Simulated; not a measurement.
**How a calculation on In2O3 (R-3c, 10 atoms in the cell) responds to its settings**

```
CELL_PARAMETERS angstrom
      2.78293     1.60672     4.90746
     -2.78293     1.60672     4.90746
      0.00000    -3.21345     4.90746
ATOMIC_POSITIONS crystal
  In 0.64288 0.64288 0.64288
  In 0.35712 0.35712 0.35712
  In 0.85712 0.85712 0.85712
  In 0.14288 0.14288 0.14288
  O  0.04650 0.75000 0.45350
  O  0.95351 0.25000 0.54649
  O  0.45350 0.04650 0.75000
  O  0.54649 0.95351 0.25000
  O  0.75000 0.45350 0.04650
  O  0.25000 0.54649 0.95351
```

Base run A: PBEsol, default PAW files made with PBE, self-consistent single point.

Its settings: basis.ecutwfc = 420 eV; kpoints.mp_grid.grid = 4 4 4; kpoints.mp_grid.shift = 0.5 0.5 0.5; hamiltonian.xc = pbesol; hamiltonian.pseudopotentials = {kind: paw} (the program's default PAW files); scf.occupations.method = fixed.

The starting cell comes from a database of computed structures (which also holds hypothetical and non-ambient phases and stackings), without a prior relaxation at this level. Its lattice was rescaled by a random factor within 2.5 % of one. In the base run, with a pressure of about -5 GPa the cell is away from its equilibrium volume at this level. The program's pressure includes its estimate of the finite-basis (Pulay) stress. The shifted mesh does not hold Γ, so a gap read on it misses any band edge there.

ΔF is the free energy per atom less that of run A. A dash stands where there is no value to compare (another energy zero or no entropy term, no result, no spin, no clean gap, or a mesh too coarse for one). Absolute energies have different zeros for different potentials, functionals, Hubbard and dispersion terms and are not compared across them.

In some runs the Pulay estimate is large (up to 26 GPa), a sign of a cutoff far from converged.

Runs B, C, D, E, H, I, K, L, M sample the zone with only one or two symmetry-distinct k-points, too few for a converged gap in so small a cell.

Run A gave: pressure (GPa) -5.00; largest force (eV/Å) 0.046; gap on the mesh (eV) 1.465; k-points 10.

Runs:
- B: kpoints.mp_grid.grid: 4 4 4 → 1 1 1; hamiltonian.xc: pbesol → hse06 [HSE06]
- C: kpoints.mp_grid.grid: 4 4 4 → 1 1 1
- D: kpoints.mp_grid.grid: 4 4 4 → 2 2 2; hamiltonian.xc: pbesol → hse06 [HSE06]
- E: kpoints.mp_grid.grid: 4 4 4 → 2 2 2
- F: kpoints.mp_grid.grid: 4 4 4 → 3 3 3; hamiltonian.xc: pbesol → hse06 [HSE06]
- G: kpoints.mp_grid.grid: 4 4 4 → 3 3 3
- H: kpoints.mp_grid.grid: 4 4 4 → 1 1 1; hamiltonian.xc: pbesol → pbe0 [PBE0]
- I: kpoints.mp_grid.grid: 4 4 4 → 2 2 2; hamiltonian.xc: pbesol → pbe0 [PBE0]
- J: kpoints.mp_grid.grid: 4 4 4 → 3 3 3; hamiltonian.xc: pbesol → pbe0 [PBE0]
- K: basis.ecutwfc: 420 eV → 295 eV; kpoints.mp_grid.grid: 4 4 4 → 2 2 2; hamiltonian.xc: pbesol → hse06 [HSE06]
- L: kpoints.mp_grid.grid: 4 4 4 → 2 2 2; hamiltonian.xc: pbesol → b3lyp [B3LYP]
- M: kpoints.mp_grid.grid: 4 4 4 → 2 2 2; hamiltonian.xc: pbesol → hse06; hamiltonian.dispersion: default → d3bj [HSE06-D3BJ]

### Question
What does run B change against A?

### Answer
The pressure goes from -5.00 to -7.62 GPa, the largest force goes from 0.046 to 0.157 eV/Å and the gap on the mesh goes from 1.465 to 6.084 eV. Most of the gap's rise comes from sampling a single k-point away from Γ, not from the functional: PBEsol on the same mesh (run C) already gives 4.254 eV. The coarse mesh also causes nearly all of the force's rise and much of the pressure's change: run C gives 0.152 eV/Å and -6.24 GPa.

### Question
What does run F change against A?

### Answer
The pressure goes from -5.00 to -6.39 GPa, the largest force goes from 0.046 to 0.082 eV/Å and the gap on the mesh goes from 1.465 to 3.260 eV. A smaller part of the gap's rise comes from the coarser mesh: PBEsol on it (run G) gives 1.807 eV.

```csv
run,ΔF (meV/atom),pressure (GPa),largest force (eV/Å),gap on the mesh (eV),k-points
A,0.00,-5.00,0.046,1.465,10
B,–,-7.62,0.157,6.084,1
C,-93.2,-6.24,0.152,4.254,1
D,–,-6.35,0.081,3.914,2
E,3.7,-4.94,0.040,2.418,2
F,–,-6.39,0.082,3.260,6
G,0.20,-5.00,0.044,1.807,6
H,–,-7.73,0.158,6.862,1
I,–,-6.50,0.075,4.646,2
J,–,-6.55,0.075,3.964,6
K,–,-6.95,0.108,3.884,2
L,–,-1.25,0.081,4.235,2
M,–,-9.73,0.088,3.914,2
```

Keys are those of the program.
